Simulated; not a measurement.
Given:

```xyz
8
Lattice="4.5554 0.0000 0.0000 0.0000 4.5554 0.0000 0.0000 0.0000 24.6636" Properties=species:S:1:pos:R:3 pbc="T T T"
Te     1.1389    -1.1389     7.4535
Pb     3.4166     1.1389     7.7156
Te     3.4166    -3.4166    10.7514
Pb     5.6943    -1.1389    10.5238
Te     5.6943    -5.6943    13.9122
Pb     7.9720    -3.4166    14.1397
Te     7.9720    -7.9720    17.2101
Pb    10.2498    -5.6943    16.9480
```

No spin polarisation.

Computed with an electronic-structure code, PBEsol, PAW, cutoff 420 eV, without spin-orbit coupling, earlier PAW set. Γ-centred 7×7×1 mesh, Fermi–Dirac width 0.05 eV. The cell is a slab with vacuum along z.

What band gap does the calculation give?

1.05 eV.

Predict the gap character.

Direct at k = (0, 0.429, 0) in the run's primitive reciprocal basis.

What is the computed layer's space group (with vacuum)?

P4/nmm (No. 129).

With Pb and Te present, leaving out spin-orbit coupling can change the band edges. Stability against distortions was not tested. The cell was made from PbTe in the rock salt structure (space group Fm-3m, No. 225) by this change: a free-standing slab of 4 layers (8 atoms, 2 a layer) is cut normal to the z axis, with 15 Å of vacuum and the in-plane cell held at bulk.
